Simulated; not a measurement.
A self-consistent single point of CoGa (P1, 2 atoms in the cell) with the unnamed code.

Method of the run: PBE, PAW files (plane waves; the unnamed code).

The change in words: lattice scaled by 0.98. Reference geometry:
```
CELL_PARAMETERS angstrom
      2.88000     0.00000     0.00000
      0.00000     2.88000     0.00000
      0.00000     0.00000     2.88000
ATOMIC_POSITIONS crystal
  Ga 0.49682 0.53231 0.48832
  Co 0.00318 0.96769 0.01168
```

Reference input (self-consistent single point, DFT, PBE, plane waves, PAW files): kpoints.mp_grid.grid = 9 9 9; hamiltonian.xc = pbe; hamiltonian.pseudopotentials = {kind: paw} (the program's default PAW files); scf.occupations.method = gaussian; scf.occupations.width = 0.0073 Ry. This run's input differs from it in these lines:

```diff
@@ -2,5 +2,5 @@
   lattice:
-    - [2.880000, 0.000000, 0.000000]
-    - [0.000000, 2.880000, 0.000000]
-    - [0.000000, 0.000000, 2.880000]
+    - [2.822400, 0.000000, 0.000000]
+    - [0.000000, 2.822400, 0.000000]
+    - [0.000000, 0.000000, 2.822400]
   atoms:
```

Output (repeated stretches shortened):

```
SCF iter   1: F=—  HF=-8910.020749 eV  |F-HF|=—  |Δ(HF+E_count)|=         —  Δρ=1.45e-1  dr2=4.07e0  ethr=3.10e-3  ⟨swp⟩=5.7  Hψ=29779  notcnv=0
all-band conjugate gradients solve this SCF's bands
preconditioner: auto → none
SCF iter   2: F=—  HF=-8909.846894 eV  |F-HF|=—  |Δ(HF+E_count)|=   1.74e-1  Δρ=1.18e-1  dr2=2.64e0  ethr=3.10e-3  ⟨swp⟩=2.1  Hψ=11492  notcnv=0  defer=16
   [... lines left out ...]
SCF iter   5: F=—  HF=-8909.487510 eV  |F-HF|=—  |Δ(HF+E_count)|=   3.67e-3  Δρ=2.25e-3  dr2=5.25e-4  ethr=1.73e-5  ⟨swp⟩=2.0  Hψ=12936  notcnv=0  defer=16
SCF iter   6: F=—  HF=-8909.487536 eV  |F-HF|=—  |Δ(HF+E_count)|=   2.58e-5  Δρ=6.79e-4  dr2=6.46e-5  ethr=1.75e-6  ⟨swp⟩=2.0  Hψ=10944  notcnv=0  defer=16
SCF iter   7: F=—  HF=-8909.487528 eV  |F-HF|=—  |Δ(HF+E_count)|=   8.25e-6  Δρ=1.01e-4  dr2=1.88e-6  ethr=2.15e-7  ⟨swp⟩=2.1  Hψ=8088  notcnv=0  defer=16
SCF iter   8: F=-8909.487527 eV  HF=-8909.487527 eV  |F-HF|=3.48e-8  |Δ(HF+E_count)|=   6.01e-7  Δρ=1.11e-5  dr2=1.54e-8  ethr=3.33e-10  ⟨swp⟩=4.6  Hψ=34134  notcnv=0
SCF 1 converged in 8 iterations: F = -8909.487527 eV  dr2 = 1.54e-8
Free energy (F): -8909.487527 eV
Internal energy: -8909.482480 eV  (E = F + TS)
E sigma→0 (E₀):  -8909.485004 eV
Entropy (-TS):   -0.005047 eV (-2.523 meV/atom)
Fermi energy:    18.110352 eV
--- Forces (eV/Å), atoms counted from 1 ---
  atom   1  Ga     0.16709582    -1.47416930     0.60199786
  atom   2  Co    -0.16708853     1.47418045    -0.60197561
--- Stress (GPa, compression-positive) ---
       17.807678      -0.768838       0.311142
       -0.768839      14.518030      -2.776281
        0.311142      -2.776279      17.333782
  P = ⅓ Tr σ = 16.5532 GPa (165.532 kbar)
  The stress holds the Pulay correction. Without it, at fixed plane waves, as pw.x and ABINIT print it: P = 16.4094 GPa
```

The run converged in 8 iterations. Against the reference run the free energy rises by 42.4 meV/atom, the pressure goes from 3.51 to 16.55 GPa and the largest force goes from 1.259 to 1.601 eV/Å.

The starting cell has typed, rounded lattice constants, without a prior relaxation at this level. Its atoms were displaced at random from the sites of space group no. 221. For this run, on top of that: lattice scaled by 0.98. Spin polarisation is off. With a pressure of about 17 GPa the cell is away from its equilibrium volume at this level. Forces in this geometry exceed 1 eV/Å. The unnamed code's pressure includes its estimate of the finite-basis (Pulay) stress.

Keys are those of the unnamed code.
